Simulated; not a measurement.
## 4 layers of CaF2-ML, started at parallel, no shift (facing atoms over hollows or bridges; CaF2-ML a predicted or substrate-bound sheet, here free)

The numbers are results of PBE+D3(BJ) (plane waves to 420 eV, PAW), not measurements. Scalar-relativistic, without spin–orbit coupling; PBE gaps are too small against experiment. Its k-point mesh 9×9×1, Fermi–Dirac width 0.01 eV. A dipole correction is on.

The gap between facing atomic planes is 2.42, 2.40, 2.42 Å and the step of the vacuum level across the stack (top less bottom) comes out as 0.00 eV. No Ca–F bond forms across the gaps between the layers: each F–Ca–F sheet stays intact, with fluorine facing fluorine. The PBE gap over the mesh and listed points off it is 6.72 eV, indirect by less than 1 meV (valence edge just off Γ, conduction edge at Γ), so direct for practical purposes, and the valence and conduction edges under the vacuum level of the lower face is 8.69 and 1.97 eV.

```yaml
crystal:
  lattice:
    - [3.59184, 0.00000, 0.00000]
    - [-1.79592, 3.11062, 0.00000]
    - [0.00000, 0.00000, 34.90000]
  atoms:
    - { symbol: F, position: [0.66667, 0.33333, 0.28634] }
    - { symbol: Ca, position: [0.00000, 0.00000, 0.31392] }
    - { symbol: F, position: [0.33333, 0.66667, 0.34143] }
    - { symbol: F, position: [0.66667, 0.33333, 0.41068] }
    - { symbol: Ca, position: [0.00000, 0.00000, 0.43818] }
    - { symbol: F, position: [0.33333, 0.66667, 0.46566] }
    - { symbol: F, position: [0.66667, 0.33333, 0.53434] }
    - { symbol: Ca, position: [0.00000, 0.00000, 0.56182] }
    - { symbol: F, position: [0.33333, 0.66667, 0.58932] }
    - { symbol: F, position: [0.66667, 0.33333, 0.65857] }
    - { symbol: Ca, position: [0.00000, 0.00000, 0.68608] }
    - { symbol: F, position: [0.33333, 0.66667, 0.71366] }
```
